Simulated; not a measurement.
Start from GaAs in the zinc blende structure (space group F-43m, No. 216; a = 5.659 Å).

Now apply this change: a fraction x = 0.25 of the Ga sites is given to Al, ordered in a cell of 8 atoms (starting symmetry Cm) and fully relaxed.

The other end (x = 1) is AlAs in the zinc blende structure (space group F-43m, No. 216): 22.84 Å³/atom, gap 1.34 eV.

Levels (PAW): PBEsol (420 eV, without spin-orbit coupling); PBEsol+SOC (420 eV, noncollinear with spin-orbit coupling).

The geometry is relaxed with PBEsol.

| Quantity | Result |
|---|---|
| PBEsol width of the top valence band | 1.67 eV |
| PBEsol band gap | 0.68 eV |
| PBEsol gap character | direct at Γ |
| PBEsol pressure | 0.00 GPa |

Problem. How does going to PBEsol+SOC change the width of the top valence band, band gap, gap character and pressure?

Solution. The width of the top valence band goes up by 0.10 eV, from 1.67 eV to 1.77 eV; the band gap shrinks by 0.10 eV (0.68 eV → 0.58 eV); the gap character (in this cell's own zone, which can be folded) remains direct at Γ; the pressure is nearly the same (0.00 GPa against -0.01 GPa).

Single points use the geometry relaxed with PBEsol. The spin-orbit shifts are approximate. These are small ordered cells, not random alloys; other orderings at the same x differ. No phonon test of stability was made. Labels are those of the standard path for the cell's own space group.
